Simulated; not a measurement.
The starting structures come from a database of crystals and need not be the phases stable at ambient conditions.

 Where the default PAW files enter, the runs use the earlier of the program's two default sets.

# Evanescent states of Sr(CdP)₂ (P-3m1, not sure to be the ambient phase, 5 atoms a cell, 24.1 Å³ an atom, -2 GPa at this level) along the normal of (100)

These are PBEsol (plane waves, PAW) values and carry that method's errors.

The gap is the functional's own. No spin-orbit coupling. Mid-gap values are interpolated on the energy grid.

Energies count from the valence-band top; κ is the least over a 8×4 mesh across the current.

```csv
E (eV),κ (1/Å),where
0.03,0.019,Γ
0.07,0.032,Γ
0.12,0.039,Γ
0.17,___,Γ
0.23,___,Γ
0.28,___,Γ
0.33,___,Γ
0.38,___,Γ
0.42,___,Γ
0.47,___,Γ
0.53,0.040,Γ
0.57,0.032,Γ
0.62,0.016,Γ
```

Problem. Some entries are withheld; supply them.

Solution. 
- 0.17, κ (1/Å): 0.044
- 0.23, κ (1/Å): 0.048
- 0.28, κ (1/Å): 0.050
- 0.33, κ (1/Å): 0.051
- 0.38, κ (1/Å): 0.050
- 0.42, κ (1/Å): 0.048
- 0.47, κ (1/Å): 0.045
